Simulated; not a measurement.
This concerns the energy of one form of MgTe over another. The value is E(A) − E(B), in meV per atom.

A: MgTe (P6₃/mmc), 4 atoms in the cell; this is a structure built by hand that this text hasn't matched to a measured one, k-point mesh 12×12×6 on the run's own vectors.
```
CELL_PARAMETERS angstrom
      4.90247     0.00000     0.00000
     -2.45124     4.24566     0.00000
      0.00000     0.00000     6.22571
ATOMIC_POSITIONS crystal
  Mg 0.33333 0.66667 0.25000
  Te 0.33333 0.66667 0.75000
  Mg 0.66667 0.33333 0.75000
  Te 0.66667 0.33333 0.25000
```

B: MgTe (wurtzite, P6₃mc), 4 atoms in the cell, k-point mesh 12×12×6 on the run's own vectors.
```
CELL_PARAMETERS angstrom
      4.60947     0.00000     0.00000
     -2.30473     3.99192     0.00000
      0.00000     0.00000     7.49817
ATOMIC_POSITIONS crystal
  Mg 0.33333 0.66667 0.99674
  Mg 0.66667 0.33333 0.49674
  Te 0.33333 0.66667 0.37326
  Te 0.66667 0.33333 0.87326
```

All numbers come from an electronic-structure code, plane waves with PAW, its PAW set soft_1, cutoff 420 eV. The structures are at rest with PBE; other levels are single points on them. HSE06 runs on coarser k-point meshes, mended by the PBE difference between the two meshes. Neutral cells; Fermi-Dirac smearing of at most 0.05 eV in the solids, energies taken to zero width. The lattices are those relaxed with PBE, so at other levels the solids can be strained. A dispersion term (D3(BJ), or D4 for r2SCAN) was computed beside these levels and is taken off wherever the name lacks it. Space groups of crystals are read within 0.01 Å. No zero-point or thermal terms. The runs are scalar-relativistic, without spin-orbit coupling. No phonons were computed, so the higher form may be unstable once its symmetry is let go.

Q: Give the value at the level HSE06.

A: 88 meV/atom for A less B, so MgTe (wurtzite, P6₃mc) (B) lies lower.
